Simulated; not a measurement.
# A self-consistent single point of CrB (I4_1/amd, 8 atoms in the cell) with the unnamed code

Method of the run: PBEsol, PAW files made with PBE (plane waves; the unnamed code).

This input was run:

Unnamed-code input:
```yaml
# CrB
crystal:
  lattice:
    - [-1.450240, 1.450240, 7.801520]
    - [1.450240, -1.450240, 7.801520]
    - [1.450240, 1.450240, -7.801520]
  atoms:
    - { symbol: Cr, position: [0.197570, 0.197570, 0.000000] }
    - { symbol: Cr, position: [0.947570, 0.447570, 0.500000] }
    - { symbol: Cr, position: [0.552430, 0.052430, 0.500000] }
    - { symbol: Cr, position: [0.802430, 0.802430, 0.000000] }
    - { symbol: B, position: [0.342270, 0.342270, 0.000000] }
    - { symbol: B, position: [0.092270, 0.592270, 0.500000] }
    - { symbol: B, position: [0.407730, 0.907730, 0.500000] }
    - { symbol: B, position: [0.657730, 0.657730, 0.000000] }
kpoints:
  mp_grid: { grid: [7, 7, 7] }
hamiltonian:
  xc: pbesol
  pseudopotentials: { paw: { folder: ./paw }, kind: paw }
scf:
  occupations: { method: gaussian, width: 0.05 }
output:
  forces: true
  eigenvalues: true
  stress: true
```

Output, abridged:

```
WARN basis.ecutwfc = 420 eV, the default
WARN dft: RAYON_NUM_THREADS=1 ignored (pool sized by the plan → 1); use --threads N
basis.fft_grid_basis auto: the FFT boxes are laid along the combinations [[1, 0, 1], [0, 1, 1], [0, 0, 1]] of the cell's own vectors, 2.900, 2.900 and 8.067 Å …
Pseudopotentials: kind: paw
Pseudopotential: Cr, paw, valence charge 14
Pseudopotential: B, paw, valence charge 3
Crystal: 8 atoms, lattice volume = 65.633 Å³
Basis set: ecut = 420 eV, 1287 PW (Γ), FFT grids on a1+a3, a2+a3, a3, exchange–correlation on 40×40×108 points (8 copies of the dense FFT grid, shifted against one another)
Bands: 42, of which v1, the nominal top of the filled ones, is band 34 counted from 1 (33 counted from 0)
Symmetry: 16 space group operations
Space group: I41/amd (ITA 141), of the structure as read, at distance tolerance 4.0e-5 Å
k-points: 40 of 343
PAW frozen core: Cr, regenerated for the run's functional, and the local potential with it
PAW frozen core: B, regenerated for the run's functional, and the local potential with it
Initial density: superposition of atomic densities (chi_scale 0.1, normalization cell, long waves kept (reshape's long-wave potential 0.00 eV rms))
Initial wavefunctions: pseudopotential atomic-orbital guess
Eigensolver: davidson
Functional: x = pbesol(κ = 0.804, μ = 0.12345679012345678), c = pbesol(β = 0.046)
SCF iter   1: F=—  HF=-14028.288933 eV  |F-HF|=—  |Δ(HF+E_count)|=         —  Δρ=3.17e-1  dr2=7.50e1  ethr=3.10e-3  ⟨swp⟩=5.9  Hψ=5870  notcnv=0
all-band conjugate gradients solve this SCF's bands
preconditioner: auto → Kerker (q_TF=auto, 2.744 Å⁻¹)
SCF iter   2: F=—  HF=-14013.330309 eV  |F-HF|=—  |Δ(HF+E_count)|=    1.50e1  Δρ=6.40e-2  dr2=3.54e0  ethr=3.10e-3  ⟨swp⟩=4.0  Hψ=4493  notcnv=0  defer=56
SCF iter   3: F=—  HF=-14012.269006 eV  |F-HF|=—  |Δ(HF+E_count)|=    1.06e0  Δρ=2.76e-2  dr2=5.17e-1  ethr=3.10e-3  ⟨swp⟩=2.2  Hψ=2680  notcnv=0  defer=56
SCF iter   4: F=—  HF=-14012.175718 eV  |F-HF|=—  |Δ(HF+E_count)|=   9.33e-2  Δρ=6.54e-3  dr2=1.44e-2  ethr=7.60e-4  ⟨swp⟩=2.6  Hψ=2653  notcnv=0  defer=56
SCF iter   5: F=—  HF=-14012.179542 eV  |F-HF|=—  |Δ(HF+E_count)|=   3.82e-3  Δρ=7.03e-4  dr2=5.66e-4  ethr=2.12e-5  ⟨swp⟩=2.2  Hψ=2717  notcnv=0  defer=55
SCF iter   6: F=—  HF=-14012.179489 eV  |F-HF|=—  |Δ(HF+E_count)|=   5.39e-5  Δρ=2.11e-4  dr2=3.49e-5  ethr=8.32e-7  ⟨swp⟩=2.0  Hψ=2264  notcnv=0  defer=55
SCF iter   7: F=—  HF=-14012.179517 eV  |F-HF|=—  |Δ(HF+E_count)|=   2.81e-5  Δρ=5.33e-5  dr2=1.55e-6  ethr=5.14e-8  ⟨swp⟩=2.0  Hψ=2308  notcnv=0  defer=55
SCF iter   8: F=—  HF=-14012.179516 eV  |F-HF|=—  |Δ(HF+E_count)|=   5.51e-7  Δρ=1.62e-5  dr2=1.76e-7  ethr=1.47e-10  ⟨swp⟩=10.6  Hψ=7148  notcnv=0
SCF iter   9: F=-14012.179516 eV  HF=-14012.179516 eV  |F-HF|=7.09e-9  |Δ(HF+E_count)|=   4.06e-8  Δρ=3.53e-6  dr2=7.91e-9  ethr=1.47e-10  ⟨swp⟩=4.0  Hψ=5011  notcnv=0
SCF 1 converged in 9 iterations: F = -14012.179516 eV  dr2 = 7.91e-9
SCF converged after 9 iterations
Free energy (F): -14012.179516 eV
Harris-Foulkes:  -14012.179516 eV  (|F-HF|=7.09e-9)
Internal energy: -14012.174373 eV  (E = F + TS)
E sigma→0 (E₀):  -14012.176945 eV
Entropy (-TS):   -0.005143 eV (-0.643 meV/atom)
Fermi energy:    18.530540 eV
--- Per-component energies (eV) ---
  E_band       = -516.162306
  E_kinetic    = 1425.312771
  E_local      = -4885.368048  (includes V_loc(G=0)·N_el)
  E_nonlocal   = 202.019540
  E_hartree    = 2290.476707
  E_xc         = -600.846508
  E_vxc        = -755.612282  (∫ρ·V_xc dr)
  E_paw        = -5060.574134  (= ΣΔE_a)
  E_vpaw       = -1083.478144  (= ΣTr[D̂ρ^β])
  E_aug_tail   = 0.003150  (compensation charges beyond the density's cutoff)
  E_ewald      = -7383.896693
  E_core_change = 0.698843  (= ΣΔE_core)
  E_smearing   = -0.005143  (= −TS)
  E_closure    = -0.000000  (closes the sum)
  Σ components = -14012.179516   (vs F -14012.179516, Δ=0.00e0)
--- Forces (eV/Å), atoms counted from 1 ---
  atom   1  Cr     0.00000000    -0.00000000    -0.02680153
  atom   2  Cr    -0.00000000    -0.00000000    -0.02680153
  atom   3  Cr     0.00000000    -0.00000000     0.02680153
  atom   4  Cr    -0.00000000     0.00000000     0.02680153
  atom   5  B      0.00000000    -0.00000000    -0.00328613
  atom   6  B      0.00000000     0.00000000    -0.00328613
  atom   7  B      0.00000000     0.00000000     0.00328613
  atom   8  B      0.00000000     0.00000000     0.00328613
  max |Σ_I F_I| component: 1.39e-17 eV/Å
--- Stress (GPa, compression-positive) ---
       -2.748564       0.000000       0.000000
        0.000000      -2.748564       0.000000
        0.000000       0.000000      -3.672646
  P = ⅓ Tr σ = -3.0566 GPa (-30.566 kbar)
  The stress holds the Pulay correction. Without it, at fixed plane waves, as pw.x and ABINIT print it: P = -3.2041 GPa
--- Band table (eV; the first three rows and the last of 40) ---
  k-point 0: bands = ["-53.2804", "-53.2440", "-53.1904", "-53.1537", "-24.9380", "-24.7404", "-24.7404", "-24.7326", "-24.7326", "-24.7211", "-24.7135", "-24.5699", "-24.5699", "-24.5463", "-24.5463", "-24.4860", "5.0520", "6.0518", "9.5097", [...]
  k-point 1: bands = ["-53.2648", "-53.2320", "-53.1917", "-53.1587", "-24.9136", "-24.8247", "-24.8028", "-24.7603", "-24.7485", "-24.7395", "-24.6359", "-24.6079", "-24.5964", "-24.5605", "-24.5438", "-24.4915", "5.6623", "6.5026", "10.2296", [...]
  k-point 2: bands = ["-53.2287", "-53.2060", "-53.1935", "-53.1709", "-24.8938", "-24.8926", "-24.8541", "-24.8329", "-24.7853", "-24.7399", "-24.7199", "-24.6477", "-24.6460", "-24.5694", "-24.5360", "-24.5228", "7.1973", "7.6955", "11.3878", [...]
  k-point 39: bands = ["-53.2594", "-53.2577", "-53.1712", "-53.1694", "-24.8900", "-24.8760", "-24.7795", "-24.7461", "-24.7348", "-24.6970", "-24.6340", "-24.5943", "-24.5935", "-24.5393", "-24.5359", "-24.5110", "5.7502", "5.7648", "10.6666", [...]
```

The run converged in 9 iterations.

The starting cell comes from a database of computed structures (which also holds hypothetical and non-ambient phases and stackings), without a prior relaxation at this level. Spin polarisation is off. With a pressure of about -3 GPa the cell is away from its equilibrium volume at this level. The unnamed code's pressure includes its estimate of the finite-basis (Pulay) stress.
